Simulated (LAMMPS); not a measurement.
Symmetric tilt boundaries about [1-10] in C (diamond structure) at 0 K, each the lowest of many starting structures.

All values are model results, not measurements: classical force field (static), pair style tersoff, file SiCGe.tersoff (SiCGe.tersoff-Si(D)-C) (LAMMPS).

Task: Order these cases (rotation (°), with Σ and boundary plane: 109, Σ3 (1 1 1); 70.5, Σ3 (1 1 2); 26.5, Σ19 (1 1 6)) by energy, lowest first.

Result: 109 (0.000 J/m²), 26.5 (4.14 J/m²), 70.5 (4.42 J/m²)

Caution: for some boundaries under three starts reached the lowest energy, so a lower structure may have been missed.
